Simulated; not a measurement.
Take CdTe in the zinc blende structure (space group F-43m, No. 216; a = 6.558 Å) as the base.

Calculations: r2SCAN (PAW, scalar-relativistic without spin-orbit coupling).

Base values:

| Quantity | Value |
|---|---|
| Shortest interatomic distance | 2.840 Å |
| Electron mass | 0.090 mₑ (at Γ) |

Now apply this change: every Cd is replaced by Sn; the structure is relaxed again.

Problem. Estimate the effect on the hole mass, shortest interatomic distance and electron mass.

Solution. The hole mass amounts to 0.33 mₑ (at W); the shortest interatomic distance rises by 0.2637 Å to 3.103 Å; the electron mass changes from 0.090 mₑ (at Γ) to 1.8 mₑ along k, 0.35 mₑ across (at X).

With Te present, leaving out spin-orbit coupling can change the band edges. The levels and masses belong to the bands next to the band gap. Effective masses come from finite differences of ±0.01 Å⁻¹. Along k means along the line from Γ to the band edge. No phonon test of stability was made. For SnTe in this form, whether it has been made was not checked.
